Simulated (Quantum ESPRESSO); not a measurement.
A working Quantum ESPRESSO input for LaScO₃ (Pnma, 20 atoms in the cell) (DFT, LDA (PZ), plane waves, GBRV 1.5 ultrasoft (LDA) pseudopotentials):

```fortran
&CONTROL
   calculation = 'scf'
   prefix = 'lasco3'
   outdir = './work'
   pseudo_dir = './'
   tprnfor = .true.
   tstress = .true.
/
&SYSTEM
   ibrav = 0
   nat = 20
   ntyp = 3
   ecutwfc = 50
   ecutrho = 400
   occupations = 'fixed'
   nbnd = 82
/
&ELECTRONS
   conv_thr = 1.0d-10
   mixing_beta = 0.7
/
ATOMIC_SPECIES
La   138.9055  la_lda_v1.uspp.F.UPF
Sc    44.9559  sc_lda_v1.uspp.F.UPF
O     15.9990  o_lda_v1.2.uspp.F.UPF
CELL_PARAMETERS {angstrom}
   5.8035300000     0.0000000000     0.0000000000
   0.0000000000     8.1022600000     0.0000000000
   0.0000000000     0.0000000000     5.6850600000
ATOMIC_POSITIONS {crystal}
La    0.9553800000    0.2500000000    0.0114600000
La    0.0446200000    0.7500000000    0.9885400000
La    0.5446200000    0.7500000000    0.5114600000
La    0.4553800000    0.2500000000    0.4885400000
Sc    0.5000000000    0.0000000000    0.0000000000
Sc    0.0000000000    0.0000000000    0.5000000000
Sc    0.0000000000    0.5000000000    0.5000000000
Sc    0.5000000000    0.5000000000    0.0000000000
O     0.5337700000    0.2500000000    0.8994800000
O     0.4662300000    0.7500000000    0.1005200000
O     0.9662300000    0.7500000000    0.3994800000
O     0.0337700000    0.2500000000    0.6005200000
O     0.2962800000    0.9464800000    0.7036200000
O     0.7037200000    0.0535200000    0.2963800000
O     0.2037200000    0.0535200000    0.2036200000
O     0.7962800000    0.9464800000    0.7963800000
O     0.7962800000    0.5535200000    0.7963800000
O     0.2037200000    0.4464800000    0.2036200000
O     0.7037200000    0.4464800000    0.2963800000
O     0.2962800000    0.5535200000    0.7036200000
K_POINTS {automatic}
3 2 3  0 0 0
```

The run converged in 14 iterations: free energy E − TS -16015.7683 eV; top of the valence band (on the code's own zero) 9.64 eV; gap on the k-point mesh 3.88 eV; pressure -7.93 GPa; largest force (vector length) 0.090 eV/Å. Each of these slips is then made, one at a time:

(1) The line is moved from `&ELECTRONS` to `&SYSTEM`:
```diff
+   mixing_beta = 0.7
-   mixing_beta = 0.7
```

(2)
```diff
-   nat = 20
+   nat = 21
-   nbnd = 82
+   nbnd = 85
+O     0.0337700000    0.2500000000    0.6005200000
```

Question: Predict the outcome of each change.

Answer: 
(1) A keyword in the wrong namelist. The program stopped before any SCF iteration.
```
Error in routine  read_namelists (1):
bad line in namelist &system: "   mixing_beta = 0.7" (error could be in the previous line)
```

(2) One atom entered twice. The program stopped before any SCF iteration.
```
Error in routine check_atoms (1):
atoms #  12 and #  21 overlap!
```

The starting cell comes from a database of computed structures (which also holds hypothetical and non-ambient phases and stackings), without a prior relaxation at this level. In the base run, with a pressure of about -8 GPa the cell is away from its equilibrium volume at this level.

Left out of this page: 4 runs of the series outside the window shown, repeating another row's setting, or not comparable.
